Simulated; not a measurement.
# F on the 1x1 (11-20) surface of corundum (cut with top plane 3 O), one in a 1x1 cell, started at the site 'top O #2'

Host crystal: corundum, with a band gap (PBE, scalar-relativistic without spin-orbit coupling).

The numbers are results of r2SCAN, at the PBE geometry and the start's symmetry (plane waves to 500 eV, PAW), not measurements.

Set-up: 31 atoms, 6.6 Å thick at the start under the adsorbate (thin: gaps and levels are the slab's own); mesh 4x3x1; 0.01 eV smearing; dipole correction on; single point; no symmetry held, on the structure that PBE left; spin-polarised, ending with about 1.0 μB a cell; orders that need a larger cell were not tried, no spin-orbit, no U, no dispersion correction. The program's check for a lower electronic state was not made. At the end it is bonded to Al. In PBE this state lies 0.03 eV over the lowest of the starts that converged ('top Al').

```json
{
 "energy of the end state, in which the adsorbate broke or entered a bond of the host, against ½ F2(g) at the same level": "-2.60 eV",
 "gap_of_the_slab_on_its_k_mesh": "0.49 eV",
 "highest_filled_level_below_the_top_vacuum_level": "7.73 eV",
 "change_of_the_step_from_the_bottom_to_the_top_vacuum_level_against_the_clean_slab": "0.53 eV",
 "height of the binding atom over the mean of the host atoms within 0.3 Å of the top one": "1.206 Å",
 "magnetic_moment_of_the_cell": "1.00 μB",
 "caution": "the clean host was not checked against rearrangement in a larger or rattled cell",
 "note": "in the relaxation the adsorbate left its starting site by 2.3 Å",
 "cost": "roughly 9 core-minutes"
}
```

A negative adsorption energy means that the adsorbate is more stable on the surface than in its reference.
